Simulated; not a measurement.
Consider this model of amorphous silicon oxide (Si$_{24}$O$_{47}$).

```xyz
71
Lattice="10.0471 0.0000 0.0000 0.0000 10.0471 0.0000 0.0000 0.0000 10.0471" Properties=species:S:1:pos:R:3 pbc="T T T"
Si     8.1750     0.2534     1.0250
Si     7.3199     8.5256     3.4943
Si     8.4330     3.1938     6.1610
Si     8.7672     4.9060     0.9393
Si     3.7613     7.6755     6.9513
Si     1.9573     2.8911     5.1385
Si     1.5992     8.8890     2.7518
Si     5.4821     1.4987     1.8823
Si     9.9956     1.3911     6.8013
Si     1.4476     4.2939     0.0519
Si     0.8582     8.5703     7.4592
Si     3.7085     9.8351     0.0670
Si     0.0090     4.6248     3.8695
Si     6.0676     3.8446     0.4378
Si     9.8238     7.4925     4.8196
Si     6.3329     9.3362     8.7959
Si     1.7700     7.4528     0.1721
Si     2.9537     4.6952     7.4500
Si     6.9751     0.3708     6.0005
Si     4.2883     8.2550     4.0678
Si     6.0493     4.3086     7.6907
Si     6.6362     6.3853     9.6257
Si     1.2536     1.2796     1.0513
Si     4.6409     1.2697     4.7615
O      8.9192     3.8245     4.7717
O      2.3607     3.9574     8.7990
O      4.4885     0.2729     1.4528
O      4.2163     9.7755     4.6794
O      9.5823     2.9225     7.3330
O      6.2217     3.2822     8.9494
O      5.7105     1.3854     6.0091
O      0.6285     8.6484     4.0393
O      4.8959     0.0739     8.9950
O      9.6816     0.9173     0.8641
O      2.8271     6.2881     7.4877
O      0.9748     8.1074     1.4558
O      7.6522     9.9446     9.5722
O      5.0001     2.9071     1.2011
O      5.5657     5.4123     0.3831
O      0.4137     6.0055     4.6153
O      2.0579     4.0359     6.2606
O      3.9912     7.2278     5.2696
O      6.8960     9.4110     7.2461
O      1.9319     5.8320     0.4930
O      5.7704     8.0133     3.3288
O      9.8732     4.4564     9.8745
O      9.8346     7.8598     6.4141
O      9.4978     4.9920     2.3969
O      4.5217     4.2797     7.1920
O      6.1481     7.8977     9.5206
O      7.0087     3.7924     6.4783
O      3.0742     8.2268     2.9704
O      3.4114     2.2827     4.8865
O      5.4615     1.7479     3.4668
O      2.3409     8.7239     6.8638
O      8.3568     1.4148     6.0653
O      1.2833     3.5985     3.8246
O      0.1818     0.0811     7.6678
O      3.2199     8.2622     0.0653
O      8.0744     6.2927     0.3825
O      7.5533     3.8390     1.1194
O      6.6997     5.7551     8.1059
O      1.5133     2.9176     1.0143
O      7.0583     1.3099     1.5535
O      2.3141     0.6764     9.9602
O      1.6483     0.4783     2.4517
O      7.2678     9.7528     4.5792
O      8.0397     9.0528     2.1113
O      1.0166     1.6136     5.6189
O      0.8254     7.8143     8.9157
O      8.3011     7.4165     4.1940
```

Calculation: PBE, scalar-relativistic without spin-orbit coupling (plane waves to 420 eV, PAW). The usual formal charges leave 2 electrons over, so the level spacing at the Fermi energy parts defect or band states and needn't be the band gap.

Preparation: random packing, a CHGNet melt and quench, and a DFT relaxation. O atoms were pushed apart under 1.9 Å during the dynamics, to hinder bonds among them. The hot cell started wider than the set density and was brought back towards it in steps. It is the lowest in DFT energy of 2 quenches. It is a model cell: composition and starting density were chosen by hand, and all elements were melted together. No dispersion term was used. A short ab initio anneal came between quench and relaxation. Its density started from a set value of 2.30 and ended at 2.33 g/cm³. The simulated quench (nominally 290 K/ps over its main leg) is rapid and tends to freeze in more defects than a deposited or slowly cooled glass has. Values belong to this one cell and scatter from quench to quench. The volume was free in the relaxation, at fixed shape. Stress components on the final sampling reach 1.8 GPa. On a 2×2×2 Γ-centred mesh force components of up to 0.20 eV/Å stay, since the relaxation ran on the zone centre alone.

Neighbours within Si-Si 2.60 Å, Si-O 1.96 Å, O-O 1.58 Å count as bonded. Two cations that share two anions don't count as bonded, nor two that share one unless they lie closer than Si-Si 2.38 Å.

Problem. Give the coordination numbers, mean bond lengths and angles.

Solution. 
```json
{
 "Mean coordination of Si by anions": "3.96 (1 with 3, 23 with 4)",
 "Mean coordination of O": "2.02 (46 with 2, 1 with 3)",
 "Mean Si-O bond": "1.645 Å (spread 0.039 Å, 95 counted)",
 "Bond angle at Si": "mean 109.1°, spread 6.1°",
 "Bond angle at O": "mean 135.7°, spread 14.5°"
}
```

Problem. Which atoms depart from the most common coordination of their element?

Solution. Si5 has 3 (O42 1.76 Å, O35 1.76 Å, O55 1.77 Å); O56 has 3 (Si19 1.73 Å, Si3 1.78 Å, Si9 1.80 Å).

Problem. List the pairs of like atoms that count as bonded by the rules above.

Solution. There are none by these rules.
